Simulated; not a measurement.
Structures of equal composition on the (100) surface of rock-salt TaC: Zr on all Ta sites of the second plane; Zr on all Ta sites of the top plane. The slabs share one bottom face, and each structure is named by its start. These are constructed structures in small cells; real faces may alloy, dewet or reconstruct in larger ones, and not all known structures of the face are among them. Slabs of six atomic planes, Fermi-Dirac smearing of 0.1 eV. Bottom of the slabs: a bare face, its two planes held. Relaxed from the named starts with such symmetry as they have, on meshes of like density; energies extrapolated to zero smearing; no spin-orbit coupling, no U. Spin-polarised runs, if any, are marked in brackets, and their order is one that fits the cell; the others ran without spin.

Host crystal: rock-salt TaC, a metal or without a clear band gap (PBE).

The numbers are results of PBE (plane waves to 420 eV, PAW), not measurements.

Question: Rank these by energy per 1x1 cell (lowest first), as PBE gives it.

Answer: Zr on all Ta sites of the second plane (0.000 eV), Zr on all Ta sites of the top plane (0.049 eV)
